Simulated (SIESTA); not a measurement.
A self-consistent single point of SnSe (P4mm, 4 atoms in the cell) with SIESTA. The cell holds one thin tetragonal sheet with a wide empty gap along z, not the ordinary orthorhombic phase, and the pressure is averaged over the whole cell, gap included.

Computed with LDA PW92, numerical atomic orbitals TZP, PseudoDojo LDA standard norm-conserving potentials (rewritten from UPF to PSML) in SIESTA.

The change in words: 1 x 1 x 1 supercell, one Sn atom moved by 0.02 angstrom along z. Reference geometry:
```
CELL_PARAMETERS angstrom
      4.29819     0.00000     0.00000
      0.00000     4.29819     0.00000
      0.00000     0.00000    11.02366
ATOMIC_POSITIONS crystal
  Sn 0.50000 0.00000 0.37223
  Sn 0.00000 0.50000 0.62777
  Se 0.50000 0.00000 0.61604
  Se 0.00000 0.50000 0.38396
```

Reference input (self-consistent single point, DFT, LDA PW92, numerical atomic orbitals TZP, PseudoDojo LDA standard norm-conserving potentials (rewritten from UPF to PSML)): XC.functional = LDA; XC.authors = PW92; potentials = PseudoDojo LDA standard; PAO.BasisSize = TZP; PAO.EnergyShift = 0.01 Ry; MeshCutoff = 300 Ry; kgrid.MonkhorstPack = 6 6 3; OccupationFunction = FD; ElectronicTemperature = 580.23 K; MaxSCFIterations = 150; SCF.Mixer.Method = Pulay; SCF.Mixer.Weight = 0.1. This run's input differs from it in these lines:

```diff
@@ -19,3 +19,3 @@
      0.500000000    0.000000000    0.372230000  1
-     0.000000000    0.500000000    0.627770000  1
+     0.000000000    0.500000000    0.629584000  1
      0.500000000    0.000000000    0.616040000  2
```

Output (repeated stretches shortened):

```
        iscf     Eharris(eV)        E_KS(eV)     FreeEng(eV)     dDmax    Ef(eV) dHmax(eV)
   scf:    1   -10873.247755   -10867.339479   -10867.339479  0.962100 -3.435081  4.444209
   scf:    2   -10867.813413   -10867.586069   -10867.586069  0.014572 -3.500146  3.581753
   scf:    3   -10868.105365   -10867.941196   -10867.941196  0.049420 -3.711998  0.879813
   scf:    4   -10867.985158   -10867.964566   -10867.964566  0.017736 -3.731462  0.455628
   scf:    5   -10867.980468   -10867.973037   -10867.973038  0.010633 -3.738634  0.261259
   [... 4 lines left out ...]
   scf:   10   -10867.975557   -10867.975557   -10867.975557  0.000129 -3.724035  0.001142
   scf:   11   -10867.975557   -10867.975557   -10867.975557  0.000073 -3.723965  0.001488
   scf:   12   -10867.975557   -10867.975557   -10867.975557  0.000052 -3.723928  0.000039
   scf:   13   -10867.975557   -10867.975557   -10867.975557  0.000001 -3.723923  0.000012
SCF Convergence by DM+H criterion
max |DM_out - DM_in|         :     0.0000014702
max |H_out - H_in|      (eV) :     0.0000120601
SCF cycle converged after 13 iterations

Using DM_out to compute the final energy and forces

siesta: E_KS(eV) =           -10867.9756

siesta: E_KS - E_eggbox =    -10867.9756

siesta: Atomic forces (eV/Ang):
     1    0.000000   -0.000000   -0.133803
     2   -0.000000    0.000000   -0.019356
     3    0.000000   -0.000000    0.287219
     4    0.000000    0.000000   -0.132913
   Tot    0.000000   -0.000000    0.001147
   Max    0.287219
   Res    0.099347    sqrt( Sum f_i^2 / 3N )
   Max    0.287219    constrained

Stress tensor Voigt[x,y,z,yz,xz,xy] (kbar):       19.90       19.90       -5.41        0.00       -0.00        0.00
(Free)E + p*V (eV/cell)   -10869.4330
   [... lines left out ...]
siesta: FreeEng =    -10867.975557
siesta: Cell volume =        203.655573 Ang**3
siesta:         -11.46591298        -13.29692787  kBar
   [... lines left out ...]

mulliken: Qtot =       60.000

Mulliken Atomic Populations:
Atom #   charge [q] valence [e]  Species
     1    -0.232315   14.232315  Sn
     2    -0.225506   14.225506  Sn
     3     0.227695   15.772305  Se
     4     0.230126   15.769874  Se
 Total     0.000000

siesta: Electric dipole (a.u.)  =    0.000000    0.000000    0.015636
siesta: Electric dipole (Debye) =    0.000000    0.000000    0.039744
```

The run converged in 13 iterations. Against the reference run the free energy hardly moves (within 1 meV/atom), the pressure goes from -1.03 to -1.15 GPa, the largest force goes from 0.267 to 0.287 eV/Å and the gap on the mesh moves little (1.568 to 1.576 eV).

The starting cell comes from a database of computed structures (which also holds hypothetical and non-ambient phases and stackings), without a prior relaxation at this level. Its lattice was rescaled by up to half a per cent. For this run, on top of that: 1 x 1 x 1 supercell, one Sn atom moved by 0.02 angstrom along z. Values carry the incompleteness of an atom-centred basis.

Cost on one core of a shared machine: roughly 40 s.
